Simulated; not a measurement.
## PbS (model structure, started from the PtS type, P4₂/mmc, No. 131, 4 atoms in the cell): properties by level of theory

```json
[
 {"level (code)": "PBE", "lattice parameter a (Å)": "4.121", "c axis length (Å)": "7.903", "enthalpy of formation (eV/atom)": "-0.158"},
 {"level (code)": "PBEsol", "lattice parameter a (Å)": "?", "c axis length (Å)": "7.902", "enthalpy of formation (eV/atom)": "-0.111"},
 {"level (code)": "PBE-D3(BJ)", "lattice parameter a (Å)": "?", "c axis length (Å)": "7.959", "enthalpy of formation (eV/atom)": "?"}
]
```

### Question
Fill in the missing entries.

### Answer

- PBEsol, lattice parameter a (Å): 3.949
- PBE-D3(BJ), lattice parameter a (Å): 3.982
- PBE-D3(BJ), enthalpy of formation (eV/atom): -0.137

Caveats: a distance lies near a switch of the dispersion term, which can move the cell (PBE-D3(BJ)). The program's density-functional and Hartree–Fock values are scalar-relativistic unless marked +SOC, with PAW data made under PBE.

Computed values are for the static lattice.

A model structure was made by putting elements into a prototype or built by hand; it is no filed structure, need not be a known phase, and can be a saddle point held by its symmetry.
